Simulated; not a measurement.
**SnSe2 under a change: tensor shear ε_xz = +1.43 %**

Base system: SnSe$_{2}$ in the CdI2 type structure (space group P-3m1, No. 164; a = 3.7936 Å, c = 5.7438 Å; layered, stacked along the Cartesian z axis). Axes: x lies along a and z along c of the hexagonal cell.

Perturbation: a pure shear with ε_xz = ε_zx = 0.0143, atoms relaxed at fixed cell.

Method: PBEsol-D3(BJ), no spin-orbit coupling. k-mesh 10×10×6 (Γ-centred); smearing 0.05 eV (Fermi–Dirac).

| quantity | base | changed | shift |
|---|---|---|---|
| shortest interatomic distance | 2.704 Å | 2.692 Å | -0.012 Å |
| energy relative to the base (free energy F) | 0 meV/atom | +0.9 meV/atom | +0.9 meV/atom |
| band gap | zero | zero | – |
| largest internal atomic displacement | – | 0.029 Å | – |
| stress (xx, yy, zz, yz, xz, xy; compression positive) (rough) | – | (0.0, 0.0, 0.0, 0.0, -0.4, 0.1) GPa | – |

Without a gap, meshes like the base's 10×10×6 leave anisotropic stresses uncertain by several tenths of a GPa, and small strain energies with them. The changed cell carries an imposed strain; the base is relaxed. Whether these cells are dynamically stable was not tested. The final runs are not spin-polarised. Gaps under 0.05 eV, about the width of the smearing, are given as zero. Measured SnSe2 is a semiconductor: the closed gap here is a miss of this level of theory at its own relaxed cell, not a property of the material.
